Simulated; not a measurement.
# GaN: response to strain

Consider GaN in the wurtzite structure (space group P6_3mc, No. 186; a = 3.183 Å, c = 5.185 Å). Axes: x lies along a and z along c of the hexagonal cell.

Strains are applied to the cell and any free atomic positions relax.

Level of theory: DFT with PBEsol, PAW potentials and a 420 eV plane-wave cutoff, spin-orbit coupling left out.

```tsv
uniaxial strain ε_zz (%)	band gap (eV)
0	1.88
0.6	1.81
1.2	1.75
1.8	?
2.4	1.62
3	1.56
```

Question: Fit E_g = E₀ + Dε (ε in %) to the rows shown and predict the withheld row.

Answer: Least squares on the printed values gives E₀ = 1.88 eV, D = -106 meV per % of strain (largest residual 0.00 eV); this predicts 1.69 eV, and the run gives 1.69 eV, in agreement.

Semilocal Kohn–Sham gaps tend to fall short of experiment. No phonon test of stability was made.
